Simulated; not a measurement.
The complex Si on the C site + C on the Si site in 4H silicon carbide (the C(k) site; Si(k) 1.90 Å away, along c) and its isolated parts, with the Fermi level 1.10 eV above the valence-band maximum, each in its stable bound charge state.

The numbers are results of PBE, PAW (plane waves to 420 eV), not measurements. Details: 96-site cell; 2×2×2 shifted k-points; host gap 2.23 eV; charged states image-corrected; not converged in cell size; flagged in the runs: for some of the defects a host whose relaxation on this sampling wasn't shown to rest.

```csv
defect,charge,"E_f, elements as references (eV)"
Si on the C site [the C(h) site],0,3.95
C on the Si site [the Si(h) site],0,3.63
"Si on the C site + C on the Si site [started at the C(k) site; Si(k) 1.90 Å away, along c]",0,5.44
```

Binding energy, the parts less the complex: 3.95 + 3.63 − (5.44) = 2.14 eV, bound.
